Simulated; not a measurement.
Substrate model: alpha-Al2O3(0001), fully hydroxylated, (sqrt3 x sqrt3)R30 cell, 3 oxygen layers, lowest OH layer fixed; cell 8.3 x 8.3 Å at 120°; about 4 Å thick over its heavy atoms, 18 atoms held. Level of theory: PBE-D3(BJ) (plane waves to 420 eV, PAW). Sampling: 1x1x1 k points. The slab states were run without spin polarisation. Results hold for this slab, coverage and mesh. Energies are static: no zero-point or thermal part. Relaxed states are local minima reached from one prepared geometry each.

One H2O a cell is brought to the surface left by an earlier step (B2H6 exchanges a ligand with a surface O-H group and H2 forms), after H2 has left. Relaxed result near the molecule:

```
atom     x (Å)  y (Å)   z (Å)
------  ------  -----  ------
O(0)    -6.388  5.425   6.187
O(1)    -1.697  2.826   6.163
O(2)    -4.073  6.953   6.202
O(3)    -3.887  4.247   6.291
O(4)    -6.329  8.301   6.130
O(6)    -1.594  5.429   6.178
O(7)    -4.013  9.559   6.188
O(8)    -6.454  2.795   6.185
Al(10)  -4.797  5.531   5.291
Al(13)  -2.376  4.141   4.972
Al(14)  -4.801  8.279   4.990
H(48)   -6.241  5.093   7.086
H(49)   -0.719  2.824   6.195
H(50)   -3.094  6.939   6.219
H(52)   -6.062  8.305   7.077
H(54)   -1.536  4.968   7.032
H(55)   -4.573  2.077   6.189
H(56)   -6.829  2.864   7.073
B(a0)   -4.014  4.136   7.637
B(a1)   -2.743  4.113   8.890
H(a2)   -3.347  5.125   8.400
H(a3)   -3.211  3.151   8.169
H(a5)   -5.105  4.076   8.164
H(a6)   -1.565  4.189   8.665
H(a7)   -3.142  3.965  10.007
O(b0)   -5.138  7.767   8.552
H(b1)   -4.656  8.544   8.875
H(b2)   -4.593  7.448   7.781
```

### Question
What is the adsorption energy against the free H2O and the slab before, and how much of it is dispersion?

### Answer
-0.60 eV (negative: bound); the D3 term gives -0.19 eV of it. Hydrogen-bond contacts: H(b2)...O(2) 1.73 Å, O(b0)...H(52) 1.82 Å.
